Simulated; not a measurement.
**PbSe, response to strain**

The reference is PbSe in the rock salt structure (space group Fm-3m, No. 225; a = 6.218 Å). Axes: x, y, z lie along the cube axes.

Strains are applied to the cell and any free atomic positions relax; under biaxial strain the out-of-plane vector relaxes too.

Level of theory: PBE, PAW, 420 eV (no spin-orbit coupling), earlier PAW set.

```json
[
 {"change": "base", "band gap": "0.44 eV", "shortest interatomic distance": "3.109 Å", "gap character": "direct at L"},
 {"change": "biaxial strain +0.55 %, plane normal [001], relaxed out of plane", "band gap": "…", "shortest interatomic distance": "3.105 Å", "gap character": "direct at N"},
 {"change": "biaxial strain +1.26 %, plane normal [110], relaxed out of plane", "band gap": "0.39 eV", "shortest interatomic distance": "3.115 Å", "gap character": "indirect, S → R"},
 {"change": "biaxial strain +4.69 %, plane normal [111], relaxed out of plane", "band gap": "0.07 eV", "shortest interatomic distance": "3.159 Å", "gap character": "indirect, L → T"},
 {"change": "isotropic strain −3.35 %", "band gap": "0.09 eV", "shortest interatomic distance": "3.005 Å", "gap character": "direct at L"},
 {"change": "isotropic strain −3.29 %", "band gap": "…", "shortest interatomic distance": "3.007 Å", "gap character": "direct at L"}
]
```

What belongs in the blanks?


- biaxial strain +0.55 %, plane normal [001], relaxed out of plane, band gap: 0.47 eV
- isotropic strain −3.29 %, band gap: 0.10 eV

A biaxial case was relaxed in a doubled cell and then solved in the primitive one. Spin-orbit coupling, missing from the scalar runs, can matter with Pb. Stability against distortions was not tested. A zero or small gap of PbSe under biaxial strain +4.69 %, plane normal [111], relaxed out of plane, PbSe under isotropic strain −3.35 % and PbSe under isotropic strain −3.29 % can be the functional's error rather than a property of the material. k-point labels follow each cell's own Brillouin zone.
